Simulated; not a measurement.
Take NbC in the rock salt structure (space group Fm-3m, No. 225; relaxed with 0.1 eV smearing) as the base.

```
NbC
1.0
    0.00000     2.24108     2.24108
    2.24108     0.00000     2.24108
    2.24108     2.24108     0.00000
C Nb
1 1
Direct
  0.00000   0.00000   0.00000
  0.50000   0.50000   0.50000
```

Cartesian axes are those of the cell as printed.

Level of theory: r2SCAN (plane waves to 500 eV, PAW, without spin-orbit coupling).

It is then changed as follows: uniaxial strain ε_xx = −4.84 %, all other strain components held at zero, atoms relaxed at fixed cell.

Question: Predict the stress tensor and what it implies for the stiffness.

Answer: Stress of the strained cell less that of the base (GPa, compression positive):
```
   42.6     0.0     0.0
    0.0     7.0     0.0
    0.0     0.0     7.0
```

Then −Δσ_ii/ε with ε = -0.0484 gives secant stiffness values (nonlinear terms included at this strain): C11 ≈ 879 GPa, C12 ≈ 145 GPa and C13 ≈ 145 GPa.

As a check, the harmonic strain energy −½ V₀ Δσ:ε is 72 meV/atom; the computed energy rise is 66 meV/atom.

No phonon test of stability was made. The final runs are not spin-polarised.

The program is a first-principles code.
